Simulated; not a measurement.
A periodic model of amorphous Sn₁₈O₃₆: The frame is taken from the quench, at a set temperature of 300 K (mean kinetic temperature of the stretch 320 K), run with the CHGNet potential and a short-range wall. O atoms were pushed apart under 1.9 Å during the dynamics, to hinder bonds among them. The volume is set by the preparation, not predicted. It is a model cell: composition and starting density were chosen by hand, and all elements were melted together. The stretch lasted under a few ps.

```yaml
crystal:
  lattice:
    - [9.23250, 0.00000, 0.00000]
    - [0.00000, 9.23250, 0.00000]
    - [0.00000, 0.00000, 9.23250]
  atoms:
    - { symbol: Sn, position: [0.96583, 0.37934, 0.30385] }
    - { symbol: Sn, position: [0.91945, 0.56554, 0.66076] }
    - { symbol: Sn, position: [0.72067, 0.22587, 0.61394] }
    - { symbol: Sn, position: [0.58889, 0.42880, 0.13632] }
    - { symbol: Sn, position: [0.07919, 0.21583, 0.64818] }
    - { symbol: Sn, position: [0.16678, 0.96722, 0.90793] }
    - { symbol: Sn, position: [0.43168, 0.07120, 0.70264] }
    - { symbol: Sn, position: [0.36322, 0.34177, 0.42864] }
    - { symbol: Sn, position: [0.33091, 0.71902, 0.61087] }
    - { symbol: Sn, position: [0.94522, 0.30721, 0.95293] }
    - { symbol: Sn, position: [0.77231, 0.86022, 0.80583] }
    - { symbol: Sn, position: [0.01447, 0.76518, 0.43210] }
    - { symbol: Sn, position: [0.55014, 0.48943, 0.76755] }
    - { symbol: Sn, position: [0.27047, 0.94354, 0.32142] }
    - { symbol: Sn, position: [0.93560, 0.98671, 0.18140] }
    - { symbol: Sn, position: [0.57681, 0.07859, 0.25800] }
    - { symbol: Sn, position: [0.84186, 0.62928, 0.06238] }
    - { symbol: Sn, position: [0.45460, 0.77897, 0.97805] }
    - { symbol: O, position: [0.92974, 0.21205, 0.16035] }
    - { symbol: O, position: [0.53967, 0.71449, 0.75852] }
    - { symbol: O, position: [0.29909, 0.22437, 0.61401] }
    - { symbol: O, position: [0.24641, 0.73996, 0.38615] }
    - { symbol: O, position: [0.76479, 0.99491, 0.30743] }
    - { symbol: O, position: [0.05811, 0.98224, 0.39044] }
    - { symbol: O, position: [0.00435, 0.47255, 0.09380] }
    - { symbol: O, position: [0.46482, 0.54020, 0.97849] }
    - { symbol: O, position: [0.72756, 0.45703, 0.64470] }
    - { symbol: O, position: [0.61389, 0.21939, 0.09952] }
    - { symbol: O, position: [0.35932, 0.13901, 0.29571] }
    - { symbol: O, position: [0.65638, 0.01484, 0.67245] }
    - { symbol: O, position: [0.94450, 0.55733, 0.44047] }
    - { symbol: O, position: [0.86899, 0.18723, 0.78115] }
    - { symbol: O, position: [0.90286, 0.67756, 0.86593] }
    - { symbol: O, position: [0.14195, 0.00598, 0.68970] }
    - { symbol: O, position: [0.41047, 0.99379, 0.90948] }
    - { symbol: O, position: [0.14595, 0.19822, 0.91417] }
    - { symbol: O, position: [0.38770, 0.93364, 0.53748] }
    - { symbol: O, position: [0.44483, 0.48282, 0.29522] }
    - { symbol: O, position: [0.84016, 0.76828, 0.60988] }
    - { symbol: O, position: [0.90741, 0.24040, 0.48429] }
    - { symbol: O, position: [0.27055, 0.76900, 0.84176] }
    - { symbol: O, position: [0.55576, 0.26535, 0.75959] }
    - { symbol: O, position: [0.45070, 0.89646, 0.18952] }
    - { symbol: O, position: [0.56981, 0.22264, 0.45968] }
    - { symbol: O, position: [0.03826, 0.42061, 0.75684] }
    - { symbol: O, position: [0.74083, 0.45117, 0.95842] }
    - { symbol: O, position: [0.14555, 0.34522, 0.43583] }
    - { symbol: O, position: [0.67288, 0.81622, 0.00884] }
    - { symbol: O, position: [0.15325, 0.95516, 0.12867] }
    - { symbol: O, position: [0.40910, 0.50377, 0.59321] }
    - { symbol: O, position: [0.94426, 0.76500, 0.20723] }
    - { symbol: O, position: [0.76130, 0.51127, 0.24795] }
    - { symbol: O, position: [0.93045, 0.95620, 0.95751] }
    - { symbol: O, position: [0.11239, 0.69316, 0.63419] }
```

Method: PBE, scalar-relativistic without spin-orbit coupling (plane waves to 420 eV, PAW). Sampling: the zone centre alone; Fermi-Dirac width 0.02 eV; no spin polarisation.

**Question.** What static pressure (without the ions' kinetic part) does the frame have on this sampling and cutoff?

**Answer.** -11.7 kbar

**Question.** Give the DFT forces beside those of the CHGNet potential, and the mean absolute difference of the components.

**Answer.** 
| atom | Fx | Fy | Fz | Fx CHGNet | Fy CHGNet | Fz CHGNet |
|---|---|---|---|---|---|---|
| Sn1 | -0.16 | 0.26 | 0.83 | -0.18 | 0.29 | 0.53 |
| Sn2 | 0.24 | 0.89 | 0.74 | -0.09 | 0.74 | 0.82 |
| Sn3 | 1.58 | 0.33 | 0.53 | 0.92 | 0.13 | 0.36 |
| Sn4 | -0.87 | -0.48 | 0.43 | -0.66 | -0.06 | 0.40 |
| Sn5 | -0.24 | 0.26 | 0.45 | -0.32 | 0.15 | 0.19 |
| Sn6 | -0.84 | 1.21 | -0.50 | -0.41 | 0.78 | -0.25 |
| Sn7 | 0.46 | 0.85 | 0.26 | 0.25 | 0.47 | 0.18 |
| Sn8 | 0.22 | -1.12 | 0.90 | 0.25 | -0.91 | 0.55 |
| Sn9 | -0.60 | 0.24 | 0.10 | -0.25 | 0.37 | 0.23 |
| Sn10 | 1.21 | -0.36 | -0.67 | 0.54 | -0.11 | -0.41 |
| Sn11 | 0.60 | 0.67 | -0.46 | 0.16 | 0.36 | -0.17 |
| Sn12 | 0.29 | -0.18 | 0.79 | 0.25 | 0.23 | 0.25 |
| Sn13 | 0.04 | -0.49 | 0.59 | 0.00 | -0.27 | 0.78 |
| Sn14 | 0.68 | 0.45 | -0.58 | 0.56 | 0.38 | -0.37 |
| Sn15 | 0.66 | 0.42 | -0.46 | 0.46 | 0.21 | -0.36 |
| Sn16 | -0.77 | 0.36 | 0.02 | -0.63 | 0.21 | 0.15 |
| Sn17 | 0.57 | -0.05 | 1.83 | 0.09 | 0.08 | 1.31 |
| Sn18 | -0.02 | 0.14 | -0.50 | 0.06 | 0.03 | -0.27 |
| O19 | 0.03 | -0.42 | -0.16 | 0.05 | -0.20 | -0.14 |
| O20 | 0.16 | 0.29 | -0.21 | 0.38 | 0.33 | -0.33 |
| O21 | 0.68 | 0.18 | 0.14 | 0.65 | 0.17 | 0.13 |
| O22 | -0.65 | -0.74 | 0.21 | -0.55 | -0.69 | 0.31 |
| O23 | -0.93 | -0.22 | 0.32 | -0.75 | -0.25 | 0.34 |
| O24 | -0.46 | -0.66 | -0.04 | -0.27 | -0.56 | 0.14 |
| O25 | 0.64 | 0.18 | 0.35 | 0.74 | 0.03 | 0.29 |
| O26 | 0.19 | 0.27 | 0.34 | 0.06 | 0.07 | 0.25 |
| O27 | 0.26 | 0.06 | -0.24 | 0.30 | 0.01 | -0.32 |
| O28 | -0.27 | -0.24 | 0.49 | -0.24 | -0.17 | 0.27 |
| O29 | 0.30 | 1.11 | 0.27 | 0.34 | 1.12 | 0.21 |
| O30 | -0.09 | -0.97 | 0.70 | 0.04 | -0.73 | 0.62 |
| O31 | 0.21 | -0.05 | -0.26 | 0.15 | 0.06 | -0.16 |
| O32 | 0.30 | -0.05 | -0.58 | 0.37 | 0.04 | -0.26 |
| O33 | -0.27 | 0.57 | -0.94 | -0.10 | 0.39 | -0.93 |
| O34 | -0.30 | -0.16 | 0.41 | -0.35 | -0.05 | 0.33 |
| O35 | -0.32 | 0.99 | -0.69 | -0.20 | 0.77 | -0.46 |
| O36 | -0.91 | 0.02 | -0.22 | -0.75 | 0.04 | -0.41 |
| O37 | 0.13 | -1.43 | 0.06 | 0.05 | -1.09 | 0.05 |
| O38 | 0.36 | -0.29 | -1.18 | 0.45 | -0.13 | -1.09 |
| O39 | -0.22 | 0.63 | -0.64 | -0.10 | 0.46 | -0.63 |
| O40 | -0.73 | -0.03 | 0.84 | -0.52 | -0.01 | 0.65 |
| O41 | -0.04 | -0.22 | 1.28 | -0.18 | -0.33 | 0.76 |
| O42 | -0.84 | 0.08 | 0.55 | -0.59 | 0.01 | 0.31 |
| O43 | 0.31 | -0.74 | -0.20 | 0.38 | -0.56 | -0.14 |
| O44 | -0.24 | -0.45 | -1.35 | -0.33 | -0.16 | -1.15 |
| O45 | 0.51 | -1.63 | 0.43 | 0.58 | -1.31 | 0.44 |
| O46 | -0.24 | -0.26 | -0.31 | -0.15 | -0.23 | -0.26 |
| O47 | -0.06 | 0.33 | -1.16 | -0.10 | 0.09 | -0.66 |
| O48 | 0.48 | -0.75 | -0.40 | 0.46 | -0.61 | -0.36 |
| O49 | 0.49 | -0.08 | -0.34 | 0.35 | 0.10 | -0.40 |
| O50 | -0.42 | 1.27 | 0.50 | -0.37 | 0.79 | 0.38 |
| O51 | -0.16 | -0.18 | 0.61 | -0.15 | -0.38 | 0.57 |
| O52 | -0.55 | 0.01 | -0.81 | -0.44 | -0.26 | -0.58 |
| O53 | -0.25 | -0.10 | -0.88 | -0.11 | 0.01 | -0.76 |
| O54 | -0.18 | 0.28 | -1.16 | -0.10 | 0.16 | -0.92 |
(forces in eV/Å)
Mean absolute difference 0.162 eV/Å against an r.m.s. DFT component of 0.60 eV/Å.
